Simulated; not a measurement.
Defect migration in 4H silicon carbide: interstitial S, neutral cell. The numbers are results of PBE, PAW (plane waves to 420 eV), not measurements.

Cell of 72 host sites held at the relaxed PBE lattice; a 2×2×2 k-point mesh shifted by half a step along c; Fermi-Dirac width 0.01 eV, spin-restricted; finite-size errors left in. Static, classical nuclei. The charge state is imposed; whether it is stable for some Fermi level was not computed. Sites that were not tried may lie lower. The start lies 0.047 eV above the lowest site run (PBE).

Relaxed starting cell (atoms counted from 1):

```
CELL_PARAMETERS angstrom
      9.28226     0.00000     0.00000
     -4.64113     8.03868     0.00000
      0.00000     0.00000    10.12928
ATOMIC_POSITIONS crystal
  Si 0.95968 0.93067 0.52237
  Si 0.00025 0.34028 0.50069
  Si 0.99684 0.65304 0.50367
  Si 0.33419 0.00192 0.50056
  Si 0.35265 0.35519 0.50055
  Si 0.33358 0.66974 0.49933
  Si 0.66603 0.00029 0.50041
  Si 0.67246 0.33376 0.49980
  Si 0.66484 0.66350 0.50051
  Si 0.99716 0.99988 0.99973
  Si 0.99695 0.33457 0.99570
  Si 0.99809 0.66480 0.00130
  Si 0.33012 0.99982 0.00102
  Si 0.33343 0.33398 0.99675
  Si 0.33144 0.66642 0.00035
  Si 0.66439 0.99940 0.00049
  Si 0.66496 0.33267 0.99969
  Si 0.66425 0.66514 0.00147
  Si 0.21931 0.10919 0.74746
  Si 0.22085 0.44437 0.74903
  Si 0.22006 0.77637 0.75061
  Si 0.55279 0.10947 0.75040
  Si 0.55410 0.44186 0.74960
  Si 0.55334 0.77605 0.75044
  Si 0.88446 0.10789 0.75063
  Si 0.88610 0.44055 0.75117
  Si 0.88323 0.76798 0.75876
  Si 0.11528 0.24044 0.23620
  Si 0.10920 0.55758 0.25006
  Si 0.10703 0.88865 0.25179
  Si 0.44434 0.22432 0.25032
  Si 0.44554 0.55862 0.24962
  Si 0.44275 0.89030 0.25085
  Si 0.77732 0.22358 0.24833
  Si 0.77736 0.55583 0.24982
  Si 0.77754 0.89058 0.24945
  C  0.99088 0.98850 0.69793
  C  0.99836 0.32987 0.68728
  C  0.99677 0.66149 0.69053
  C  0.33079 0.99886 0.68739
  C  0.33131 0.33334 0.68601
  C  0.33178 0.66639 0.68692
  C  0.66390 0.99820 0.68749
  C  0.66572 0.33106 0.68724
  C  0.66485 0.66413 0.68840
  C  0.99813 0.00557 0.18680
  C  0.99565 0.33958 0.17951
  C  0.99842 0.66763 0.18680
  C  0.33036 0.00078 0.18951
  C  0.33764 0.33810 0.18211
  C  0.33206 0.66776 0.18814
  C  0.66474 0.00044 0.18808
  C  0.66563 0.33404 0.18634
  C  0.66686 0.66807 0.18789
  C  0.21960 0.11087 0.93649
  C  0.22067 0.44471 0.93653
  C  0.22025 0.77751 0.93866
  C  0.55262 0.10991 0.93864
  C  0.55492 0.44411 0.93631
  C  0.55398 0.77697 0.93852
  C  0.88601 0.11087 0.93745
  C  0.88582 0.44396 0.93638
  C  0.88607 0.77485 0.94283
  C  0.14464 0.29641 0.41628
  C  0.11106 0.55644 0.43816
  C  0.10709 0.86081 0.44104
  C  0.45832 0.23098 0.43781
  C  0.45420 0.56901 0.43713
  C  0.44546 0.89167 0.43830
  C  0.78154 0.22155 0.43701
  C  0.77812 0.55461 0.43868
  C  0.76823 0.88220 0.43809
  S  0.14620 0.11481 0.42922
```

End state 1 differs by these moves (Å; atoms that move under 0.08 Å are left out):

```tsv
atom	element	Δx	Δy	Δz
1	Si	0.03	0.44	-0.05
2	Si	-0.02	-0.03	0.10
5	Si	-0.01	-0.10	0.17
10	Si	0.02	-0.07	-0.15
11	Si	-0.05	0.02	-0.07
14	Si	0.05	0.04	-0.09
28	Si	-0.03	-0.06	-0.59
38	C	-0.04	0.04	0.09
41	C	0.07	0.03	0.15
46	C	0.01	-0.14	-0.22
50	C	0.01	0.05	-0.12
63	C	0.00	-0.04	-0.08
64	C	0.06	-0.51	0.85
66	C	-0.09	0.14	0.03
67	C	-0.11	-0.06	0.03
68	C	-0.04	-0.12	0.00
73	S	-0.46	0.24	-0.77
```

Task: Predict the forward and backward barriers to end state 1 from PBE, PAW.

Result: forward 0.92 eV, backward 0.96 eV; at the saddle point atom 64 has neighbours S at 1.63; Si at 1.74, Si at 1.77 Å. The program found a first-order saddle point.
